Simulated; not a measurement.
Defect calculation: C on the As site + 1 H in zinc-blende BAs

Calculation: PBE, PAW (plane waves to 420 eV). Cell and caveats: 64-site cell; 2×2×2 shifted k-points; start: the As site; H antibonding at the dopant, though it ended near the bond centre, between C and a B atom; not converged in cell size.

Neighbours after relaxation, in Å: of the C atom: H 1.24, B 1.70, B 1.70, B 1.70, B 2.66; of the H atom: C 1.24, B 1.42, B 2.29, B 2.29, B 2.29.

```tsv
charge	moment (μB)	largest move off a lattice site (Å)
0	not spin-polarised	0.36
```

No other site or start that was run ended lower by more than 0.1 eV.
